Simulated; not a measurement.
Worked example: self-consistent single point of BaWO4 (P1, 12 atoms in the cell) in the unnamed code.

Method: PBE0, default PAW files made with PBE (plane waves; the unnamed code).

```
CELL_PARAMETERS angstrom
     -4.06881     4.06881     3.67430
      4.06881    -4.06881     3.67430
      4.06881     4.06881    -3.67430
ATOMIC_POSITIONS crystal
  Ba 0.51055 0.49413 0.98054
  Ba 0.24408 0.75884 0.48969
  W  0.97429 0.98704 0.97610
  W  0.74716 0.24910 0.50050
  O  0.73305 0.39824 0.32915
  O  0.19141 0.36803 0.21941
  O  0.09621 0.43935 0.70165
  O  0.15927 0.97046 0.84256
  O  0.99134 0.80194 0.15321
  O  0.59823 0.27982 0.68224
  O  0.65885 0.84524 0.82328
  O  0.59556 0.90781 0.30167
```

Reference input (self-consistent single point, DFT, PBE0, plane waves, default PAW files made with PBE): basis.ecutwfc = 420 eV; kpoints.mp_grid.grid = 2 2 2; hamiltonian.xc = pbe0; hamiltonian.pseudopotentials = {kind: paw} (the program's default PAW files); scf.occupations.method = fermi_dirac; scf.occupations.width = 0.05 eV. This run's input differs from it in these lines:

Unnamed-code input:
```diff
@@ -19,3 +19,3 @@
 basis:
-  ecutwfc: 420.0
+  ecutwfc: 250.0
 kpoints:
```

Log, with long lists cut:

```
   [... inner SCF lines left out ...]
SCF 1 stopped early in 7 iterations: F = -37202.077320 eV  dr2 = 2.83e-4
Functional: x = 0.75 pbe(κ = 0.804, μ = 0.2195149727645171) + 0.25 exact, c = pbe(β = 0.06672455060314922)
Exchange kernel: α = 0.2500, full range, Wigner–Seitz truncation, v(0) = 5404.4486 eV·Å³, q-mesh 2×2×2, nearest image of the exchange supercell L = 13.65 Å, …
SCF 2 stopped early in 8 iterations: F = -37204.837768 eV  dr2 = 1.47e-5
hybrid outer 1: dexx = +6.111e-2 eV, tail = 1.90e-4 eV
   [... lines left out ...]
hybrid outer 2: dexx = +8.503e-6 eV, tail = 1.09e-7 eV, Δε = 3.71e-3 eV (about 1.04e-4 eV left of the loop's levels), ΔF = 3.94e-2 eV/Å (tail 4.69e-3)
Exchange kernel: α = 0.2500, full range, Wigner–Seitz truncation, v(0) = 5404.4486 eV·Å³, q-mesh 2×2×2, nearest image of the exchange supercell L = 13.65 Å, …
SCF 4 converged in 3 iterations: F = -37204.837503 eV  dr2 = 2.11e-9
hybrid outer 3: dexx = +1.259e-8 eV, tail = 4.74e-9 eV, Δε = 1.59e-4 eV (about 3.34e-5 eV left of the loop's levels), ΔF = 9.21e-4 eV/Å (tail 3.22e-4)
hybrid SCF converged: 3 outer / 19 inner (+7 warm-up), last move |dexx| = 1.26e-8 eV, tail = 4.74e-9 eV
Stability not checked (fock_operator)
Free energy (F): -37204.837503 eV
Frozen-core exchange: fock
Internal energy: -37204.837503 eV  (E = F + TS)
E sigma→0 (E₀):  -37204.837503 eV
Fermi energy:    5.357656 eV
--- Forces (eV/Å), atoms counted from 1 ---
  atom   1  Ba     1.07778703     0.01676945    -0.97002779
  atom   2  Ba    -0.50235980     0.02433884    -0.45715435
  atom   3  W      4.32376986     8.23991299     1.71469231
  atom   4  W     -1.50486956     2.88932619     0.90732287
   [... lines left out ...]
  atom  12  O      4.31896561     0.42977030     2.44067877
--- Stress (GPa, compression-positive) ---
      -12.341937      -1.057081      -4.997944
       -1.057081      -8.689608       0.392239
       -4.997944       0.392239     -13.636390
  P = ⅓ Tr σ = -11.5560 GPa (-115.560 kbar)
  The stress holds the Pulay correction. Without it, at fixed plane waves, as pw.x and ABINIT print it: P = -56.2513 GPa
```

The run converged, with 26 iterations in all over 4 SCF loops. 

The starting cell comes from a database of computed structures (which also holds hypothetical and non-ambient phases and stackings), without a prior relaxation at this level. Its atoms were displaced at random from the sites of space group no. 141, so this is not scheelite, the stable phase of BaWO4. Forces in this geometry exceed 1 eV/Å. The unnamed code's pressure includes its estimate of the finite-basis (Pulay) stress. Without the estimate this run gives -56.25 GPa. The cutoff lies below the one recommended for these files.

These are the values that this program gave, and no reference.

Cost on one core of a shared machine: roughly 2 min.
